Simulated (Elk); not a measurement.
Input and output of a self-consistent single point for SnS₂ (P-3m1, 3 atoms in the cell) (Elk).

Method: Elk with PBE, spin-orbit coupling in second variation, all-electron FP-LAPW, Elk's shipped species files, APW+lo basis with extra local orbitals.

```xyz
3
Lattice="3.6861 0.0000 0.0000 -1.8430 3.1922 0.0000 0.0000 0.0000 6.2488" Properties=species:S:1:pos:R:3 pbc="T T T"
Sn     0.0000     0.0000     0.0000
S      0.0000     2.1282     1.4663
S      1.8430     1.0641     4.7825
```

Reference input (self-consistent single point, DFT, PBE, all-electron FP-LAPW, Elk's shipped species files, APW+lo basis with extra local orbitals): xctype = 20; rgkmax = 8; stype = 3; swidth = 0.00183747 Ha; ngridk = 7 7 4; gmaxvr = 16 1/bohr; nxlo = 2; lorbcnd = true; rmtscf = 0.96; lmaxi = 3. This run's input differs from it in these lines:

```diff
@@ -5,2 +5,5 @@
   20
+
+spinorb
+  .true.
 
@@ -23,2 +26,5 @@
   3
+
+nempty
+  10
```

Log, with long lists cut:

```
│ Self-consistent loop started │
│ Loop number : 1 │
 total energy                :     -6980.69056016
 total moment                :  -0.4450671340E-20  0.1774876951E-19 -0.2268846150E-22
│ Loop number : 2 │
 total energy                :     -6980.78235418
 total moment                :   0.3287474418E-18  0.4856933960E-18 -0.4299758490E-24
RMS change in Kohn-Sham potential (target) :   0.2391993341     (  0.1000000000E-05)
Absolute change in total energy (target)   :   0.9179401776E-01 (  0.1000000000E-03)
│ Loop number : 3 │
 total energy                :     -6980.36495633
   [... lines left out ...]
 total energy                :     -6977.71189111
 total moment                :   0.4614244873E-16  0.7293696433E-16 -0.1984915647E-22
RMS change in Kohn-Sham potential (target) :   0.3114059309E-06 (  0.1000000000E-05)
Absolute change in total energy (target)   :   0.1142959982E-03 (  0.1000000000E-03)
│ Loop number : 15 │
 total energy                :     -6977.71186789
 total moment                :   0.4615552942E-16  0.7295552103E-16 -0.2536366143E-22
RMS change in Kohn-Sham potential (target) :   0.7360649329E-07 (  0.1000000000E-05)
Absolute change in total energy (target)   :   0.5179709478E-04 (  0.1000000000E-03)
Convergence targets achieved

│ Loop number : 16 │

Energies :
 Fermi                       :     0.158976099809
 xc effective B-field        :    -0.320386402077E-08
 external B-field            :      0.00000000000
 total energy                :     -6977.71186610
 (external B-field energy excluded from total)

Density of states at Fermi energy :   0.1932698785E-04
 (states/Hartree/unit cell)

Estimated indirect band gap :   0.5877806489E-01
 from k-point      2 to k-point     13
Estimated direct band gap   :   0.6847849394E-01
 at k-point     13

Charges :
 core                        :    50.00000000
 valence                     :    32.00000000
 interstitial                :    5.716723086
 muffin-tins (core leakage)
  species :    1 (Sn)
   atom    1                 :    47.84025948     (  0.1247545686E-03)
   [... lines left out ...]
  species :    2 (S)
   atom    1                 :   0.4512011420E-21  0.1470399331E-20 -0.8319318828E-31
   atom    2                 :   0.4512011420E-21  0.1470399331E-20 -0.8319318828E-31
 total in muffin-tins        :   0.8497867376E-21  0.2921144892E-20  0.2422541479E-22
 total moment                :   0.4616524218E-16  0.7295860981E-16 -0.8042443276E-23

│ Self-consistent loop stopped │
```

The run converged in 16 iterations. The count includes the last loop, which Elk runs after its targets are met. Against the reference run the gap on the mesh hardly changes (1.604 to 1.599 eV).

The starting cell comes from a database of computed structures (which also holds hypothetical and non-ambient phases and stackings), without a prior relaxation at this level. Its lattice was rescaled by a random factor within 2.5 % of one. Values depend on the basis (sphere radii, cutoffs, local orbitals), which need not be converged.

These are the values that this program gave, and no reference: the basis lacks p1/2 orbitals, which heavy p elements need under spin-orbit coupling.

Cost on one core of a shared machine: roughly 80 s.
